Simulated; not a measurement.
Step 5 of the relaxation of B on the Si site + 1 H in alpha quartz, charge 0: positions (Å) and forces (eV/Å). The numbers are results of PBE, PAW (plane waves to 420 eV), not measurements. 2×2×2 Γ-centred k-points, no spin polarisation. The relaxation began from host sites, with small random moves. Other starts of this defect can end lower.

```
73
Lattice="10.0423 0.0000 0.0000 -5.0211 8.6968 0.0000 0.0000 0.0000 11.0190" Properties=species:S:1:pos:R:3:forces:R:3 pbc="T T T"
B     -1.0697     2.1559     1.6365   -0.4871    1.6529   -0.9280
Si     2.4021    -0.0092     3.6671    0.0315   -0.0059   -0.0280
Si     1.2829     2.2683     0.0175    0.2994    0.0620    0.1267
O     -1.1101     3.1466     2.8214    0.7746    0.8519   -0.0950
O      0.1675     1.8349     1.1128   -0.2826   -0.2929    0.3331
O      1.4365     1.0798     4.3916    0.0955   -0.0651   -0.0335
O      0.7291     3.6018     4.7489    0.2717   -0.1608    0.1231
O      3.3593     0.6958     2.5527    0.0358    0.0106    0.0286
O      2.7435     2.5166     0.7171   -0.1189   -0.1402   -0.0052
Si    -1.1997     2.0795     7.3658   -0.0205    0.0531   -0.0030
Si     2.3601     0.0031     9.1905    0.0477   -0.0160   -0.0615
Si     1.2868     2.2651     5.4936   -0.0708    0.0971    0.0280
O     -1.0549     3.2431     8.4933    0.0660   -0.0022   -0.0042
O      0.2304     1.7988     6.6443   -0.0827   -0.0138   -0.0225
O      1.4055     1.1107     9.8993    0.0074   -0.1479   -0.0238
O      0.8547     3.6597    10.3255   -0.1112    0.2829   -0.2228
O      3.2987     0.6979     8.0540   -0.0364    0.0203   -0.0215
O      2.7212     2.5625     6.2121    0.0266    0.0622    0.0869
Si    -3.6977     6.4117     1.8342   -0.0259   -0.1270   -0.0029
Si    -0.2001     4.2878     3.6000   -0.0109   -0.1454   -0.4120
Si    -1.1982     6.6327    -0.0072    0.0299   -0.0665    0.0899
O     -3.5789     7.5847     2.9548   -0.0524    0.0648   -0.0281
O     -2.2596     6.1452     1.1297    0.0366    0.0208   -0.0403
O     -1.1516     5.3772     4.3571   -0.0440    0.0872    0.0612
O     -1.6805     7.9581     4.7775    0.0248   -0.0277   -0.0067
O      0.7739     5.0725     2.5361   -0.0537    0.0804    0.1358
O      0.2395     6.9215     0.7022   -0.0142    0.1043   -0.0253
Si    -3.7314     6.4177     7.3441    0.0371   -0.0835    0.0441
Si    -0.0903     4.3515     9.1937   -0.0547    0.0354   -0.0010
Si    -1.2311     6.5624     5.4839    0.0033    0.0193   -0.0870
O     -3.6000     7.5812     8.4755   -0.0110    0.0097    0.0023
O     -2.3019     6.1277     6.6264   -0.0309    0.0066    0.0212
O     -1.0494     5.4700     9.8844    0.0320    0.0162    0.0008
O     -1.7055     8.0098    10.3150   -0.0133    0.0111   -0.0210
O      0.8485     5.0480     8.0549    0.0814    0.0340   -0.0253
O      0.2055     6.8495     6.1936    0.0419   -0.0565    0.0095
Si     3.8483     2.0778     1.8363    0.0909   -0.0103   -0.0769
Si     7.4263     0.0968     3.6405   -0.8584   -0.6961    0.6192
Si     6.4538     2.2840     0.0636   -0.1594    0.2149    0.0948
O      3.9351     3.2515     2.9699    0.0016    0.0303    0.0255
O      5.3265     1.8441     1.1783   -0.2593    0.0034    0.0273
O      6.4631     1.1748     4.3962    0.1321   -0.3820   -0.1698
O      5.8144     3.6865     4.8285   -0.0011    0.0005    0.0775
O      8.1920     1.0733     2.5394   -0.1326   -0.3595    0.5558
O      7.8695     2.5747     0.7804    0.6715   -0.1507   -0.6541
Si     3.7883     2.0806     7.3555   -0.0506    0.0011   -0.0209
Si     7.4179    -0.0063     9.1982    0.1170   -0.1367    0.0164
Si     6.3047     2.3141     5.5519    0.0650    0.1006   -0.0624
O      3.9690     3.2187     8.5026   -0.0351   -0.0043   -0.0276
O      5.2243     1.8007     6.6437    0.0064   -0.0292    0.0162
O      6.5167     1.1102     9.9454   -0.0705    0.0249    0.0971
O      5.9083     3.6425    10.3370    0.1016   -0.0834   -0.0233
O      8.3491     0.6975     8.0609    0.0536   -0.0740    0.0101
O      7.7491     2.5668     6.2549   -0.0430    0.0167   -0.0242
Si     1.3075     6.4470     1.8319   -0.0733   -0.3500    0.0471
Si     4.8822     4.3695     3.6746    0.1001   -0.0881   -0.0502
Si     3.8285     6.5922     0.0039    0.0443   -0.1403    0.0556
O      1.4967     7.6469     2.9306    0.1765    0.1911   -0.1159
O      2.7459     6.1384     1.1374    0.0138    0.0250    0.0174
O      3.9367     5.5041     4.3532   -0.0523    0.0861   -0.0216
O      3.3793     8.0779     4.7274    0.1995    0.0743   -0.1171
O      5.8564     5.0333     2.5506    0.0046    0.0735   -0.0057
O      5.2672     6.8767     0.7061   -0.0334    0.0440    0.0717
Si     1.2983     6.4372     7.3301   -0.0397   -0.0801    0.0316
Si     4.9428     4.3128     9.2137   -0.0442    0.0895   -0.0027
Si     3.8177     6.6854     5.4693    0.0367   -0.2395    0.1047
O      1.4237     7.6035     8.4648    0.0177    0.0635   -0.0012
O      2.7333     6.2200     6.5913   -0.0694    0.1073   -0.0418
O      3.9712     5.4153     9.9158   -0.0023   -0.0677   -0.0165
O      3.3458     7.9636    10.3133   -0.1638    0.1977   -0.2861
O      5.8464     5.0331     8.0611   -0.0448    0.0146   -0.0254
O      5.2465     6.9067     6.2091   -0.0112    0.0607   -0.0075
H     -2.0625     2.0555     2.9084   -0.1138   -0.7590    0.8903
```

The cell's energy here lies 1.69 eV above the relaxed end, reached after 27 steps.
